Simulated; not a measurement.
# Alloy series in Nb

Take Nb in the bcc (W type) structure (space group Im-3m, No. 229) as the base.

```cif
data_Nb2
_chemical_formula_sum 'Nb2'
_space_group_name_H-M_alt 'Im-3m'
_space_group_IT_number 229
_space_group_name_Hall '-I 4 2 3'
_cell_length_a 3.27126
_cell_length_b 3.27126
_cell_length_c 3.27126
_cell_angle_alpha 90.000
_cell_angle_beta 90.000
_cell_angle_gamma 90.000
loop_
_atom_site_label
_atom_site_type_symbol
_atom_site_symmetry_multiplicity
_atom_site_Wyckoff_symbol
_atom_site_fract_x
_atom_site_fract_y
_atom_site_fract_z
_atom_site_occupancy
Nb1 Nb 2 a 0.00000 0.00000 0.00000 1
```
(The calculation used a cell of 1 atom; values per cell refer to that cell.)

The other end (x = 1) is Zr in the bcc (W type) structure (space group Im-3m, No. 229; a model cell): 21.81 Å³/atom, gap zero; this end may not be an ambient phase.

Zr replaces a fraction x of Nb; each row is one arrangement (x, atoms in the cell, starting space group or random), fully relaxed.

All numbers come from PBEsol/PAW, no spin-orbit coupling.

Notes on the quantities. mixing energy: to 0.01 eV only: unlike meshes or grids; deviation of the volume from the linear: Vegard-type) interpolation.

```json
[
 {"variant": "base", "mixing energy": "–", "deviation of the volume from the linear": "–", "shortest interatomic distance": "2.833 Å", "density": "8.81 g/cm³"},
 {"variant": "x(Zr) = 0.25, 4 atoms, P4/mmm", "mixing energy": "+0.07 eV/atom", "deviation of the volume from the linear": "-0.8 %", "shortest interatomic distance": "2.882 Å", "density": "8.33 g/cm³"},
 {"variant": "x(Zr) = 0.5, 4 atoms, Fd-3m", "mixing energy": "+0.06 eV/atom", "deviation of the volume from the linear": "-1.3 %", "shortest interatomic distance": "2.932 Å", "density": "7.88 g/cm³"},
 {"variant": "x(Zr) = 0.5, 4 atoms, P2_1/m", "mixing energy": "+0.04 eV/atom", "deviation of the volume from the linear": "?", "shortest interatomic distance": "?", "density": "7.79 g/cm³"},
 {"variant": "x(Zr) = 0.667, 3 atoms, P-3m1", "mixing energy": "+0.04 eV/atom", "deviation of the volume from the linear": "-0.5 %", "shortest interatomic distance": "2.908 Å", "density": "7.52 g/cm³"}
]
```

Problem. What belongs in the blanks?

Solution. 
- x(Zr) = 0.5, 4 atoms, P2_1/m, deviation of the volume from the linear: -0.1 %
- x(Zr) = 0.5, 4 atoms, P2_1/m, shortest interatomic distance: 2.751 Å

Each cell is one ordered arrangement of few atoms, which overstates ordering effects compared with a random alloy. Stability against distortions was not tested. The final runs are not spin-polarised. This is not the structure that Zr has at room temperature and ambient pressure.
